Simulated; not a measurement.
monolayer 1H MoSe2 under biaxial strain, atoms relaxed at each strain; no spin-orbit coupling. Depth of the valence edge below the vacuum level, read on the runs' k-meshes; the valley that forms the edge may change with strain.

Level of theory: PBE (plane waves to 420 eV, PAW).

| run | strain (%) | valence edge below vacuum (eV) |
|---|---|---|
| -4 % | -4 | 5.14 |
| -2 % | -2 | 5.23 |
| +0 % | 0 | ? |
| +2 % | 2 | 5.42 |
| +4 % | 4 | 5.35 |
| +6 % | 6 | 5.27 |

Q: Fit a straight line y = a·x + b by least squares to the 5 complete rows (x: strain (%); y: valence edge below vacuum (eV)).

A: the means are x̄ = 1.20 and ȳ = 5.2820; Σ(x − x̄)² = 68.800 and Σ(x − x̄)(y − ȳ) = 1.1480, so a = 0.017 and b = ȳ − a·x̄ = 5.262. The largest residual is 0.125. A straight line is a poor description here: the depth grows from -4 % to +2 % and shrinks from there to +6 %, so the slope is only an average over a curve that turns, not the rate at which the edge moves with strain.

Q: What does the line predict for the withheld row, +0 %, and what did the calculation give?

A: the line gives 5.26; the calculation gave 5.32, a miss of 0.06. That is within the largest residual of the fitted rows, which is itself large because the line can't follow the turn.
